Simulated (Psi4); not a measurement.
Psi4 1.11, M06-L/def2-svp: Ga2(mu-OMe)2(H)4 (C[O][GaH2].C[O][GaH2]), 16 atoms. The geometry is a generated start, not checked to be a minimum at this level.

| Property | Result |
|---|---|
| task | gradient |
| method | m06-l |
| basis | def2-svp |
| memory | 7 GB |
| scf_type | df (default) |
| guess | auto, which took SAD (default) |
| diis_max_vecs | 10 (default) |
| scf_initial_accelerator | adiis (default) |
| e_convergence | 1e-08 (default) |
| d_convergence | 1e-08 (default) |
| basis functions (reference run) | 170 |
| grid points (reference run) | 2884615 |

```xyz
16

Ga     1.4847    -0.2210    -0.1081
Ga    -1.4605     0.2377    -0.2373
O      0.1969     1.2550     0.0044
C      0.4042     2.6381     0.2873
H      1.3011     2.7529     0.9030
H      0.5327     3.1988    -0.6422
H     -0.4608     3.0326     0.8282
H      2.2258    -0.3968     1.2359
H      2.1596    -0.2594    -1.4948
O     -0.1887    -1.2472    -0.1330
C     -0.4191    -2.6515    -0.0231
H     -1.4766    -2.8266     0.1975
H     -0.1567    -3.1519    -0.9601
H      0.1931    -3.0632     0.7848
H     -2.3385     0.3056     1.0336
H     -1.9973     0.3969    -1.6761
```

Differences are taken against the run with dft_radial_points = 200, dft_spherical_points = 974, dft_pruning_scheme = none (default); no run here is proven converged. Single runs; times are not shown.

Settings tried, all else as in the reference:
- dft_radial_points = 99, dft_spherical_points = 590
- dft_radial_points = 35, dft_spherical_points = 110
- dft_radial_points = 25, dft_spherical_points = 50
- dft_radial_points = 99, dft_spherical_points = 590, dft_pruning_scheme = treutler
- dft_radial_points = 99, dft_spherical_points = 590, dft_pruning_scheme = robust
- dft_radial_points = 50, dft_spherical_points = 194
- dft_radial_points = 150, dft_spherical_points = 770
- dft_radial_points = 75 (default), dft_spherical_points = 302 (default), dft_pruning_scheme = robust
- dft_radial_points = 75 (default), dft_spherical_points = 302 (default)
- dft_radial_points = 75 (default), dft_spherical_points = 434
- dft_radial_points = 75 (default), dft_spherical_points = 302 (default), dft_pruning_scheme = treutler

### Question
Sort the settings: which keep to the reference within 1.0 meV/atom in energy, 10 meV/Å in forces (largest component), and which don't?

### Answer
Within it: dft_radial_points = 150, dft_spherical_points = 770. At the edge (between 0.75 and 1.33 times the tolerance): dft_radial_points = 99, dft_spherical_points = 590, dft_pruning_scheme = robust; dft_radial_points = 99, dft_spherical_points = 590. Outside: dft_radial_points = 75 (default), dft_spherical_points = 434; dft_radial_points = 75 (default), dft_spherical_points = 302 (default); dft_radial_points = 75 (default), dft_spherical_points = 302 (default), dft_pruning_scheme = robust; dft_radial_points = 75 (default), dft_spherical_points = 302 (default), dft_pruning_scheme = treutler; dft_radial_points = 99, dft_spherical_points = 590, dft_pruning_scheme = treutler; dft_radial_points = 50, dft_spherical_points = 194; dft_radial_points = 35, dft_spherical_points = 110; dft_radial_points = 25, dft_spherical_points = 50.

| setting | grid points | energy against the reference | difference in forces (largest component) |
|---|---|---|---|
| the reference | 2884615 | — | — |
| dft_radial_points = 150, dft_spherical_points = 770 | 1721029 | +0.0025 meV/atom | 0.65 meV/Å |
| dft_radial_points = 99, dft_spherical_points = 590, dft_pruning_scheme = robust | 609512 | +0.32 meV/atom | 13 meV/Å |
| dft_radial_points = 99, dft_spherical_points = 590 | 873504 | +0.32 meV/atom | 13 meV/Å |
| dft_radial_points = 75 (default), dft_spherical_points = 434 | 489872 | −9.0 meV/atom | 51 meV/Å |
| dft_radial_points = 75 (default), dft_spherical_points = 302 (default) | 341241 | −9.1 meV/atom | 48 meV/Å |
| dft_radial_points = 75 (default), dft_spherical_points = 302 (default), dft_pruning_scheme = robust | 232949 | −9.1 meV/atom | 48 meV/Å |
| dft_radial_points = 75 (default), dft_spherical_points = 302 (default), dft_pruning_scheme = treutler | 186485 | −14 meV/atom | 140 meV/Å |
| dft_radial_points = 99, dft_spherical_points = 590, dft_pruning_scheme = treutler | 452456 | −4.8 meV/atom | 150 meV/Å |
| dft_radial_points = 50, dft_spherical_points = 194 | 148345 | −93 meV/atom | 310 meV/Å |
| dft_radial_points = 35, dft_spherical_points = 110 | 59059 | −180 meV/atom | 980 meV/Å |
| dft_radial_points = 25, dft_spherical_points = 50 | 19248 | +370 meV/atom | 930 meV/Å |

Total energies are compared; such shifts often cancel in part in energy differences. The gradients leave out the derivatives of the grid weights. The tolerance is a choice made for this comparison.
